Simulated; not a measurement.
Starting structure for the (111)B surface of zinc-blende ZnS, S-terminated, 2x2 with 2 OH on 4 top atoms (bottom of the slab: 2 H on 4 bottom sites).

```xyz
38
Lattice="7.6984 0.0000 0.0000 -3.8492 6.6670 0.0000 0.0000 0.0000 30.5000" Properties=species:S:1:pos:R:3 pbc="T T T"
Zn     1.9246     1.1112     9.7929
Zn     5.7738     1.1112     9.7929
Zn     0.0000     4.4447     9.7929
Zn     3.8492     4.4447     9.7929
S      0.0000     2.2223    10.5786
S      3.8492     2.2223    10.5786
S     -1.9246     5.5558    10.5786
S      1.9246     5.5558    10.5786
Zn     0.0000     2.2223    12.9357
Zn     3.8492     2.2223    12.9357
Zn    -1.9246     5.5558    12.9357
Zn     1.9246     5.5558    12.9357
S      0.0000     0.0000    13.7214
S      3.8492     0.0000    13.7214
S     -1.9246     3.3335    13.7214
S      1.9246     3.3335    13.7214
Zn     0.0000     0.0000    16.0786
Zn     3.8492     0.0000    16.0786
Zn    -1.9246     3.3335    16.0786
Zn     1.9246     3.3335    16.0786
S      1.9246     1.1112    16.8643
S      5.7738     1.1112    16.8643
S      0.0000     4.4447    16.8643
S      3.8492     4.4447    16.8643
Zn     1.9246     1.1112    19.2214
Zn     5.7738     1.1112    19.2214
Zn     0.0000     4.4447    19.2214
Zn     3.8492     4.4447    19.2214
S      0.0000     2.2223    20.0071
S      3.8492     2.2223    20.0071
S     -1.9246     5.5558    20.0071
S      1.9246     5.5558    20.0071
H      1.9246     1.1112     8.2029
H      3.8492     4.4447     8.2029
O      0.0000     2.2223    21.7171
H      0.7800     2.2223    22.2971
O      3.8492     2.2223    21.7171
H      4.6292     2.2223    22.2971
```

The numbers are results of PBE (plane waves to 420 eV, PAW), not measurements.

Slab: 38 atoms, 14.1 Å thick at the start with caps and adatoms; k 3x3x1, smearing 0.025 eV, dipole-corrected; 8 atoms held, the rest relaxed; no symmetry held; no spin, no spin-orbit, no U. Held atoms (counted from 1): 9, 10, 11, 12, 13, 14, 15, 16.

Which atoms move most when this structure relaxes, how far, and what energy is gained?

the energy falls by 2.18 eV. It is one candidate, not shown to be the stable structure of the face. Moves over a fifth of the largest (Å, atoms counted from 1):

```csv
atom,Δx,Δy,Δz
H38,-0.14,0.46,-0.41
H36,-0.06,0.39,-0.42
Zn2,-0.03,0.02,0.54
Zn3,-0.03,0.02,0.54
Zn1,0.13,-0.07,-0.35
Zn4,0.13,-0.07,-0.35
H33,0.02,-0.01,-0.30
H34,0.02,-0.01,-0.30
O37,-0.14,-0.02,-0.18
Zn25,-0.01,-0.20,-0.01
Zn26,-0.01,-0.20,0.01
Zn27,-0.01,0.20,0.03
Zn28,-0.01,0.20,0.02
O35,-0.09,-0.03,-0.17
S31,-0.01,-0.03,0.17
S32,-0.01,-0.04,0.18
S30,0.00,0.02,-0.16
S29,0.01,0.01,-0.15
```

Path of the relaxation:

```json
[
 {"step": "1", "E − E_final (eV)": "2.183"},
 {"step": "3", "E − E_final (eV)": "0.161"},
 {"step": "4", "E − E_final (eV)": "0.037"},
 {"step": "7", "E − E_final (eV)": "0.002"},
 {"step": "8", "E − E_final (eV)": "0.001"},
 {"step": "10", "E − E_final (eV)": "0.000"},
 {"step": "11", "E − E_final (eV)": "0.000"},
 {"step": "13", "E − E_final (eV)": "0.000"}
]
```
